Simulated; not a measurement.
Band offsets of AlAs less GaAs at a (0001) junction, both in the wurtzite type (GaAs and AlAs held in this type, which need not be the stable form) on the lattice of GaAs strained by -3 %, plain interfaces, from a 6/6 superlattice relaxed at PBE. Every level ran on that geometry; hybrids on coarser meshes.

Values marked by level come from PBE (plane waves to 420 eV, PAW); HSE06 (plane waves to 420 eV, PAW); HSE06 with spin-orbit coupling (plane waves to 420 eV, PAW). Geometries and values that name no level are of the first. Values not marked SOC have no spin–orbit coupling; PBE gaps are too small against experiment. Its k-point mesh 9×9×1, Fermi–Dirac width 0.01 eV. HSE06 ran on meshes of its own (6×6×3, 6×6×1); its edges and gaps are taken over the mesh and over extra points off it, mostly where PBE has its edges.

| level | valence offset (eV) | conduction offset (eV) | alignment |
|---|---|---|---|
| PBE | -0.45 | – | – |
| HSE06 edges, PBE line-up | ___ | ___ | ___ |
| HSE06 | ___ | ___ | – |
| HSE06+SOC | ___ | ___ | ___ |

### Question
Some entries are withheld; supply them.

### Answer

- HSE06 edges, PBE line-up, valence offset (eV): -0.50
- HSE06 edges, PBE line-up, conduction offset (eV): +0.49
- HSE06 edges, PBE line-up, alignment: type I
- HSE06, valence offset (eV): -0.50
- HSE06, conduction offset (eV): +0.48
- HSE06+SOC, valence offset (eV): -0.52
- HSE06+SOC, conduction offset (eV): +0.48
- HSE06+SOC, alignment: type I

Against the last row, PBE's valence offset differs by +0.07 eV (PBE less that row).
